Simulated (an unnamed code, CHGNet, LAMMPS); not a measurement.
## Ladder of methods for the bulk modulus B0 of CsCl-type CsCl

Reference value: 18.2 GPa (measured, room temperature, no zero-point or thermal correction; as tabulated in Solovyeva et al. (2016), arXiv:1605.08080).

| level (code) | value (GPa) | cell (Å³/atom) |
|---|---|---|
| ionic model joung2008 (rigid ions, set for SPC/E water, LAMMPS) | 27.4 | 29.91 |
| CHGNet-r²SCAN | 20.2 | 35.56 |
| LDA (unnamed code) | ___ | 31.27 |
| PBE (unnamed code) | 14.4 | 37.20 |
| PBE+SOC (unnamed code) | 14.4 | 37.19 |
| r²SCAN (unnamed code) | 18.3 | 35.49 |
| r²SCAN+SOC (unnamed code) | 18.3 | 35.48 |
| HSE06 (unnamed code) | 15.5 | 36.41 |
| PBE0 (unnamed code) | 15.6 | 36.24 |

Q: What belongs in the gaps?

A: 
- LDA (unnamed code), value (GPa): 24.8

Differences against the reference: ionic model joung2008 +51 %, CHGNet-r²SCAN +11.0 %, LDA +36 %, PBE -21 %, PBE+SOC -21 %, r²SCAN +0.5 %, r²SCAN+SOC +0.5 %, HSE06 -14.8 %, PBE0 -14.3 %.

Leaving aside ionic model joung2008 (such potentials are often fitted to it): The reference is not for a static lattice or low temperature, so close values are not ranked against it. Off by more than 20 %, or 28 % on the side where a correction would as a rule narrow the miss (bounds picked here): LDA (+36 %), PBE+SOC (-21 %), PBE (-21 %).

The measured value isn't corrected to a static lattice, so vibrations enter the comparison. A static lattice is as a rule stiffer than a warm one, by over a tenth in soft solids.  Each level is taken at its own relaxed cell. Cutoffs and k meshes differ between the levels. The unnamed code's density-functional and Hartree–Fock values are scalar-relativistic unless marked +SOC, with PAW data made under PBE.

Empirical potentials (ionic model joung2008) are fitted to chosen data: where that held the value shown, agreement is built in, and what lay outside the fit can be far off. Machine-learned potentials (CHGNet-r²SCAN) are trained on DFT data: a solid inside that data is no test of them.

Differences are worked out from the printed values.
